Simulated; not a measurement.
## A constructed model of the (111)A surface of zinc-blende BN, B-terminated, 2x2 Si adatom at H3 (bottom of the slab: 3 H on 4 bottom sites)

Calculation: PBE (plane waves to 420 eV, PAW).

Set-up: 44 atoms, 11.4 Å thick at the start with caps and adatoms (thin: gaps and levels are the slab's own); mesh 5x5x1; 0.025 eV smearing; dipole correction on; 8 atoms held, the rest relaxed; held to the start's symmetry, so lower structures may exist; spin-polarised, ending with about 0.5 μB a cell, a value that depends on the mesh; orders that need a larger cell were not tried, no spin-orbit, no U. The slab shows no gap over 0.04 eV on its mesh. It is one candidate, not shown to be the stable structure of the face.

The work function of the top face is 4.99 eV. The energy released by relaxation is 1.31 eV and the cost comes out as around 18 core-minutes (rough).
